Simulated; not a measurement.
We consider 1T (CdI2-type) MgBr2, described by HSE06 (PAW).

Settings: plane-wave cutoff 460 eV, 9×9×4 k mesh (along the axes of the cell as run), Fermi–Dirac smearing 0.01 eV, scalar-relativistic PAW data made under PBE.

Cell (relaxed with PBEsol):

```yaml
crystal:
  lattice:
    - [3.81846, 0.00000, 0.00000]
    - [-1.90923, 3.30689, 0.00000]
    - [0.00000, 0.00000, 6.60571]
  atoms:
    - { symbol: Mg, position: [0.00000, 0.00000, 0.00000] }
    - { symbol: Br, position: [0.33333, 0.66667, 0.22764] }
    - { symbol: Br, position: [0.66667, 0.33333, 0.77236] }
```

**Question.** Predict the band gap.

**Answer.** 
* **band gap**: 5.76 eV (on the SCF k mesh)

Note: for a layered or molecular solid the relaxed cell lies over 5 % above the published volume, where the minimum can be shallow; the cell comes from a level without a dispersion term, which matters for the spacing of layers, chains or molecules; cell and atoms aren't relaxed at this level (largest force component 0.02 eV/Å, pressure 0.6 GPa).

Spin–orbit coupling is not included.

Computed values are for the static lattice.

Computing time: about 2.8 core-minutes (a rough figure).

The program is a code for electronic structure.
